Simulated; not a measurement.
Given:

```yaml
crystal:
  lattice:
    - [0.02496, 2.18988, 2.18988]
    - [2.18988, 0.02496, 2.18988]
    - [2.21484, 2.21484, 0.00000]
  atoms:
    - { symbol: Si, position: [0.00106, 0.00106, 0.99894] }
    - { symbol: C, position: [0.24894, 0.24894, 0.25106] }
```

No spin polarisation.

Level of theory: PBE/PAW, no spin-orbit coupling. k-mesh 13×13×13 (Γ-centred); smearing 0.05 eV (Fermi–Dirac).

Q: Predict the gap character and pressure.

A: The gap character is indirect, Γ → X and the pressure (mean of the normal stresses, compression positive) is 0.07 GPa.

The cells carry an imposed strain or load. Stability against distortions was not tested. The cell was made from SiC in the zinc blende structure (space group F-43m, No. 216) by this change: tensor shear ε_xy = +1.14 %.
